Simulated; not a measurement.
**Carrier properties of ZnS under load (space group P6_3mc)**

Given:

```
ZnS
1.0
    3.75073     0.00000     0.00000
   -1.87536     3.24823     0.00000
    0.00000     0.00000     6.16147
Zn S
2 2
Cartesian
  0.00000   2.16548   0.00340
  1.87536   1.08274   3.08414
  0.00000   2.16548   2.30715
  1.87536   1.08274   5.38788
```

Level of theory: PBEsol with spin-orbit coupling, rigid bands (plane waves, PAW). Condition of this run: hydrostatic pressure 2 GPa (the target of the relaxation). Cell: cell and atoms relaxed with PBEsol, then loaded as said.

```yaml
band_gap: 2.24 eV
electron conductivity mass (300 K, dilute): 0.197 (x), 0.197 (y), 0.169 (z) mₑ
hole conductivity mass (300 K, dilute): 0.99 (x), 0.99 (y), 1.49 (z) mₑ
effective density of states N_c (300 K): 2.0e18 cm⁻³
effective density of states N_v (300 K): 3.2e19 cm⁻³
density_of_states_mass_electrons: 0.183 mₑ
density_of_states_mass_holes: 1.17 mₑ
Seebeck coefficient, n-type 1e19 cm⁻³, 300 K: -108 μV/K
Seebeck coefficient, p-type 1e19 cm⁻³, 300 K: 355 μV/K
```

Rigid bands; masses and Seebeck coefficients take one relaxation time τ for all states and one kind of carrier; polarons and phonon drag are left out.

ZnS under load (space group P6_3mc) is not the form stable at room temperature and pressure; it is a metastable, high-pressure, high- or low-temperature or hypothetical form.
